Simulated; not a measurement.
## Stackings of PtSe2 on SnS2

Shifts are of the upper layer in fractions of its own cell; each row is held in its registry by symmetry or ends near it. The vacuum step is the top level less the bottom one. Sheets (SnS2 octahedral (1T); PtSe2 octahedral (1T); layers strained to one cell).

Values marked by level come from PBE+D3(BJ) (plane waves to 420 eV, PAW); PBE (plane waves to 420 eV, PAW); r2SCAN (plane waves to 500 eV, PAW). Geometries and values that name no level are of the first. Spin–orbit coupling is left out. A dipole correction is on.

| registry and contact | space group | spacing (Å) | energy over the lowest (meV/Å²) | vacuum step (eV) | PBE gap (eV) |
|---|---|---|---|---|---|
| antiparallel, no shift; facing Se atop S | P3m1 | 3.57 | 9.8 | +0.01 | 0.34 |
| antiparallel, shifted by (1/3,2/3); facing atoms over hollows or bridges | P3m1 | 2.84 | 0.7 | -0.15 | 0.54 |
| antiparallel, shifted by (2/3,1/3); facing atoms over hollows or bridges | P3m1 | 2.84 | 1.9 | +0.10 | 0.25 |
| parallel, no shift; facing atoms over hollows or bridges | P3m1 | 2.70 | 0.0 | -0.01 | 0.37 |
| parallel, shifted by (2/3,1/3); facing Se atop S | P3m1 | 3.61 | 10.2 | +0.04 | 0.31 |
